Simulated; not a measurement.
System: SiO₂ (P4₁2₁2, No. 92). Method: PBE (plane waves, PAW).

Run with plane-wave cutoff 520 eV, 8×8×6 k mesh (along the axes of the cell as run), Fermi–Dirac smearing 0.01 eV, scalar-relativistic PAW data made under PBE.

Shape and atoms are relaxed at each volume.

The direct gap at Γ against volume; x = 100 ln(V/15.297 Å³). One gap is withheld.

| V (Å³/atom) | x | gap (eV) |
|---|---|---|
| 14.685 | -4.08 | 5.575 |
| 14.991 | -2.02 | 5.545 |
| 15.297 | 0.00 | 5.515 |
| 15.603 | 1.98 | 5.486 |
| 15.909 | 3.92 | ? |

**Question.** Fit a straight line to the rows shown, give the volume deformation potential and predict the withheld gap.

**Answer.** Means of the 4 rows: x̄ = -1.030, ȳ = 5.5303 eV. Σ(x − x̄)(y − ȳ) = -0.3000 and Σ(x − x̄)² = 20.404, so the slope is -0.0147 eV per unit of x, and dE_g/d ln V = -1.5 eV. At x = 3.92: 5.5303 + (-0.0147) × (3.92 − (-1.030)) = 5.458 eV. The run gives 5.458 eV, on the line to within 0.001 eV.

Note: the relaxed volume (15.297 Å³/atom) lies well above that of the published cell (14.109 Å³/atom).
